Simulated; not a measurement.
# Worked example: self-consistent single point of SiNi (Pm, 8 atoms in the cell) in the unnamed code

Method of the run: PBE (plane waves, PAW; the unnamed code).

This input was run:

Unnamed-code input:
```yaml
crystal:
  lattice:
    - [5.15696500, 0.00000000, 0.00000000]
    - [0.00000000, 3.33126400, 0.00000000]
    - [0.00000000, 0.00000000, 5.58648900]
  atoms:
    - { symbol: Si, position: [0.82109000, 0.75000000, 0.59127000] }
    - { symbol: Si, position: [0.17891000, 0.25000000, 0.41768000] }
    - { symbol: Si, position: [0.67891000, 0.25000000, 0.08232000] }
    - { symbol: Si, position: [0.32109000, 0.75000000, 0.91768000] }
    - { symbol: Ni, position: [0.50795000, 0.25000000, 0.68852000] }
    - { symbol: Ni, position: [0.49205000, 0.75000000, 0.31148000] }
    - { symbol: Ni, position: [0.99205000, 0.75000000, 0.18852000] }
    - { symbol: Ni, position: [0.00795000, 0.25000000, 0.81148000] }
basis:
  ecutwfc: 420.0
kpoints:
  mp_grid: { grid: [6, 8, 5] }
hamiltonian:
  xc: pbe
  pseudopotentials: { kind: paw }
scf:
  occupations: { method: gaussian, width: 0.1 }
output:
  forces: true
  eigenvalues: true
  stress: true
```

Output (repeated stretches shortened):

```
WARN dft: RAYON_NUM_THREADS=1 ignored (pool sized by the plan → 1); use --threads N
Pseudopotentials: kind: paw
Pseudopotential: Si, paw, valence charge 4
Pseudopotential: Ni, paw, valence charge 18
Crystal: 8 atoms, lattice volume = 95.971 Å³
Basis set: ecut = 420 eV, 1885 PW (Γ), exchange–correlation on 72×48×80 points (8 copies of the dense FFT grid, shifted against one another)
Bands: 53, of which v1, the nominal top of the filled ones, is band 44 counted from 1 (43 counted from 0)
Symmetry: 2 space group operations
Space group: Pm (ITA 6), of the structure as read, at distance tolerance 4.6e-5 Å
k-points: 80 of 240 (time reversal used)
Initial density: superposition of atomic densities (neutral atoms: chi_scale 0, normalization atom), corrected by the library's trained network
Initial wavefunctions: pseudopotential atomic-orbital guess
Eigensolver: davidson
Functional: x = pbe(κ = 0.804, μ = 0.2195149727645171), c = pbe(β = 0.06672455060314922)
SCF iter   1: F=—  HF=-25906.108315 eV  |F-HF|=—  |Δ(HF+E_count)|=         —  Δρ=3.28e-3  dr2=2.72e-3  ethr=1.77e-3  ⟨swp⟩=7.1  Hψ=16480  notcnv=0  defer=11
all-band conjugate gradients solve this SCF's bands
preconditioner: auto → Kerker (q_TF=auto, 2.689 Å⁻¹)
SCF iter   2: F=—  HF=-25906.108633 eV  |F-HF|=—  |Δ(HF+E_count)|=   3.18e-4  Δρ=1.94e-3  dr2=1.36e-3  ethr=3.09e-6  ⟨swp⟩=2.0  Hψ=8342  notcnv=0  defer=14
SCF iter   3: F=—  HF=-25906.108775 eV  |F-HF|=—  |Δ(HF+E_count)|=   1.42e-4  Δρ=6.94e-4  dr2=2.50e-4  ethr=1.54e-6  ⟨swp⟩=2.2  Hψ=5822  notcnv=0  defer=14
SCF iter   4: F=—  HF=-25906.108748 eV  |F-HF|=—  |Δ(HF+E_count)|=   2.69e-5  Δρ=2.17e-4  dr2=3.14e-5  ethr=2.84e-7  ⟨swp⟩=2.3  Hψ=5828  notcnv=0  defer=14
SCF iter   5: F=—  HF=-25906.108741 eV  |F-HF|=—  |Δ(HF+E_count)|=   6.60e-6  Δρ=8.60e-5  dr2=5.31e-6  ethr=3.57e-8  ⟨swp⟩=2.2  Hψ=6289  notcnv=0  defer=14
SCF iter   6: F=-25906.108740 eV  HF=-25906.108740 eV  |F-HF|=5.68e-8  |Δ(HF+E_count)|=   7.58e-7  Δρ=1.02e-5  dr2=8.49e-8  ethr=1.14e-10  ⟨swp⟩=8.5  Hψ=21367  notcnv=0
SCF 1 converged in 6 iterations: F = -25906.108740 eV  dr2 = 8.49e-8
SCF converged after 6 iterations
Free energy (F): -25906.108740 eV
Harris-Foulkes:  -25906.108740 eV  (|F-HF|=5.68e-8)
Internal energy: -25906.096528 eV  (E = F + TS)
E sigma→0 (E₀):  -25906.102634 eV
Entropy (-TS):   -0.012213 eV (-1.527 meV/atom)
Fermi energy:    14.904387 eV
--- Per-component energies (eV) ---
  E_band       = -1291.348471
  E_kinetic    = 1312.272155
  E_local      = -17787.737756  (includes V_loc(G=0)·N_el)
  E_nonlocal   = 2635.928059
  E_hartree    = 7647.638897
  E_xc         = -570.264392
  E_vxc        = -638.412962  (∫ρ·V_xc dr)
  E_paw        = -8567.961491  (= ΣΔE_a)
  E_vpaw       = -2108.681150  (= ΣTr[D̂ρ^β])
  E_aug_tail   = 0.002264  (compensation charges beyond the density's cutoff)
  E_ewald      = -10575.974264
  E_smearing   = -0.012213  (= −TS)
  E_closure    = 0.000000  (closes the sum)
  Σ components = -25906.108740   (vs F -25906.108740, Δ=0.00e0)
--- Forces (eV/Å), atoms counted from 1 ---
  atom   1  Si    -0.13679791     0.00000000    -0.44801193
  atom   2  Si    -0.01944029     0.00000000    -0.05678019
  atom   3  Si     0.01263076     0.00000000     0.12785729
  atom   4  Si    -0.00126907     0.00000000    -0.01144473
  atom   5  Ni     0.01124034     0.00000000    -0.03449402
  atom   6  Ni     0.07361437     0.00000000     0.16783908
  atom   7  Ni    -0.06713712     0.00000000     0.04564579
  atom   8  Ni     0.12716281     0.00000000     0.20934807
  max |Σ_I F_I| component: 4.06e-5 eV/Å
--- Stress (GPa, compression-positive) ---
        3.378873       0.000000       0.048090
        0.000000       4.075159       0.000000
        0.048090       0.000000       2.911388
  P = ⅓ Tr σ = 3.4551 GPa (34.551 kbar)
  The stress holds the Pulay correction. Without it, at fixed plane waves, as pw.x and ABINIT print it: P = 3.4056 GPa
--- Band table (eV; the first three rows and the last of 80) ---
  k-point 0: bands = ["-89.0894", "-89.0645", "-89.0294", "-89.0248", "-49.5344", "-49.5201", "-49.4921", "-49.4723", "-49.4713", "-49.4637", "-49.4426", "-49.4382", "-49.4376", "-49.4011", "-49.3957", "-49.3929", "1.7824", "5.1583", "6.4268", [...]
  k-point 1: bands = ["-89.0894", "-89.0645", "-89.0294", "-89.0248", "-49.5343", "-49.5200", "-49.4920", "-49.4723", "-49.4715", "-49.4637", "-49.4428", "-49.4382", "-49.4374", "-49.4010", "-49.3958", "-49.3929", "1.9651", "4.4244", "6.8994", [...]
  k-point 2: bands = ["-89.0894", "-89.0645", "-89.0294", "-89.0248", "-49.5343", "-49.5200", "-49.4918", "-49.4723", "-49.4719", "-49.4637", "-49.4431", "-49.4383", "-49.4371", "-49.4010", "-49.3958", "-49.3929", "2.5015", "3.3653", "7.2920", [...]
  k-point 79: bands = ["-89.0891", "-89.0645", "-89.0279", "-89.0263", "-49.5325", "-49.5169", "-49.4845", "-49.4815", "-49.4756", "-49.4574", "-49.4523", "-49.4362", "-49.4195", "-49.4143", "-49.4024", "-49.4010", "6.1718", "6.1927", "6.2176", [...]
```

The run converged in 6 iterations.

The starting cell comes from a database of computed structures (which also holds hypothetical and non-ambient phases and stackings), without a prior relaxation at this level. Its lattice was rescaled by up to half a per cent. One atom was moved a little off its site on purpose. Spin polarisation is off. With a pressure of about 3 GPa the cell is away from its equilibrium volume at this level. The unnamed code's pressure includes its estimate of the finite-basis (Pulay) stress.

Cost on one core of a shared machine: roughly 40 s.
